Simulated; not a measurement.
```
Si
1.0
    3.85677     0.00000     0.00000
   -1.92838     3.34006     0.00000
    0.00000     0.00000    28.56450
Si
18
Direct
  0.00000   0.00000   0.00041
  0.00000   0.00000   0.08385
  0.66667   0.33333   0.11172
  0.66667   0.33333   0.19455
  0.33333   0.66667   0.22229
  0.33333   0.66667   0.30513
  0.00000   0.00000   0.33299
  0.00000   0.00000   0.41643
  0.33333   0.66667   0.44438
  0.33333   0.66667   0.52781
  0.00000   0.00000   0.55566
  0.00000   0.00000   0.63844
  0.66667   0.33333   0.66629
  0.66667   0.33333   0.74974
  0.00000   0.00000   0.77770
  0.00000   0.00000   0.86108
  0.66667   0.33333   0.88907
  0.66667   0.33333   0.97244
```

Method: PBE (plane waves to 420 eV, PAW). Spin–orbit coupling is left out; PBE gaps are too small against experiment. Its k-point mesh 9×9×2, Fermi–Dirac width 0.01 eV.

Problem. Which polytype is this, and how does it compare with the cubic form?

Solution. Si 9H (hcchhchhh), stacking ACBABACAC, hexagonality 67 %, space group P3m1 (a stacking that need not occur in nature); +6.6 meV/atom against 3C, layer spacing over a = 0.8229 (ideal 0.8165).
